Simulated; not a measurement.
TeO₂ (Pbca, No. 61), relaxed (plane waves) with several semilocal functionals. Each gives its own volume and its own bulk modulus:

```
level   V0 (Å³/atom)  bulk modulus (GPa)   ln V0   ln B0
------  ------------  ------------------  ------  ------
LDA           14.304               49.76  2.6605  3.9072
PBEsol        15.169               32.19  2.7193  3.4717
PBE-D4        15.215               38.41  2.7223  3.6483
r²SCAN        15.925               25.15  2.7679  3.2249
PBE           16.759               16.06  2.8189  2.7763
```

Problem. Fit a straight line to ln B0 against ln V0. What does it predict for PBEsol-D3(BJ), whose volume is 14.420 Å³/atom?

Solution. With x = ln V0 and y = ln B0: means 2.73778 and 3.40568; Σ(Δx Δy) = -0.1002, Σ(Δx²) = 0.01404, so the slope is -7.14. At x = 2.6686 the line gives y = 3.40568 + (-7.14) × (2.6686 − 2.73778) = 3.8996, or 49.38 GPa. The run with PBEsol-D3(BJ) gives 48.71 GPa, -1.4 % from the line. The rows used scatter about it by up to 14.1 %, while the largest value lies 210 % above the smallest.

The program's density-functional and Hartree–Fock values are scalar-relativistic unless marked +SOC, with PAW data made under PBE.

The program is a first-principles code.
